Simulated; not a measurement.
We consider WO₃ (Pm-3m, No. 221, 4 atoms in the cell; start mp-19390; a measured phase of this formula has another space group), described by r²SCAN+rVV10 (PAW).

Numerical settings: plane-wave cutoff 560 eV, 10×10×10 k mesh, Fermi–Dirac smearing 0.01 eV, no spin polarisation, scalar-relativistic PAW data made under PBE.

Cell (relaxed at this level):

Space group Pm-3m (No. 221); a = b = c = 3.7913 Å, α = β = γ = 90.00°

```csv
atom,site,symmetry,x,y,z
W,1a,m-3m,0.0000,0.0000,0.0000
O,3d,4/mm.m,0.0000,0.0000,0.5000
```

Task: What does this level give for the band gap and smallest direct gap on the k points sampled?

Result: 
* **band gap**: 0.95 eV
* **smallest direct gap on the k points sampled**: 2.04 eV

Spin–orbit coupling is not included.

It cost roughly 8 core-seconds of CPU time.

A start named mp-… is a Materials Project structure, which need not be a measured phase.

The program is an electronic-structure code.
